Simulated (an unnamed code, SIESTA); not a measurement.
A SIESTA input for a self-consistent single point of TePdSe (P3m1, 3 atoms in the cell) (DFT, GGA PBEsol, numerical atomic orbitals DZP, PseudoDojo PBEsol standard norm-conserving potentials (rewritten from UPF to PSML)):

```
# files in the folder: Te.psml Pd.psml Se.psml (PseudoDojo PBEsol standard)
SystemName  TePdSe
SystemLabel tepdse

NumberOfAtoms                3
NumberOfSpecies              3
%block ChemicalSpeciesLabel
  1 52 Te
  2 46 Pd
  3 34 Se
%endblock ChemicalSpeciesLabel
LatticeConstant              1.0 Ang
%block LatticeVectors
     3.927440000    0.000000000    0.000000000
    -1.963720000    3.401263000    0.000000000
     0.000000000    0.000000000    5.028890000
%endblock LatticeVectors
AtomicCoordinatesFormat      Fractional
%block AtomicCoordinatesAndAtomicSpecies
     0.000000000    0.000000000    0.730550000  1
     0.333333000    0.666667000    0.008910000  2
     0.666667000    0.333333000    0.260540000  3
%endblock AtomicCoordinatesAndAtomicSpecies

XC.functional                GGA
XC.authors                   PBEsol
PAO.BasisSize                DZP
PAO.EnergyShift              0.01 Ry
MeshCutoff                   400 Ry
%block kgrid.MonkhorstPack
   10   0   0  0.0
    0  10   0  0.0
    0   0   7  0.0
%endblock kgrid.MonkhorstPack
OccupationFunction           MP
OccupationMPOrder            0
ElectronicTemperature        1160.45 K

MaxSCFIterations             150
SCF.Mixer.Method             Broyden
SCF.Mixer.Weight             0.1
SCF.Mixer.History            8
SCF.DM.Tolerance             1.0E-05
Diag.ParallelOverK           true
WriteForces                  true
```

### Question
Translate this input to the unnamed code.

### Answer
One input that does it (others would too):

Unnamed-code input:
```yaml
# TePdSe
crystal:
  lattice:
    - [3.92744000, 0.00000000, 0.00000000]
    - [-1.96372000, 3.40126300, 0.00000000]
    - [0.00000000, 0.00000000, 5.02889000]
  atoms:
    - { symbol: Te, position_ang: [0.00000000, 0.00000000, 3.67385559] }
    - { symbol: Pd, position_ang: [-0.00000196, 2.26750980, 0.04480741] }
    - { symbol: Se, position_ang: [1.96372196, 1.13375320, 1.31022700] }
basis:
  ecutwfc: 420.0
kpoints:
  mp_grid:
    grid: [10, 10, 7]
hamiltonian:
  xc: pbesol
  pseudopotentials:
    paw: { folder: ./paw }
    kind: paw
scf:
  occupations:
    method: gaussian
    width: 0.1
output:
  forces: true
  eigenvalues: true
  stress: true
```

Basis, cutoffs, solver keys and any potentials are the target program's own. This input uses DFT, PBEsol, plane waves, PAW files made with PBE.

The starting cell comes from a database of computed structures (which also holds hypothetical and non-ambient phases and stackings), without a prior relaxation at this level.
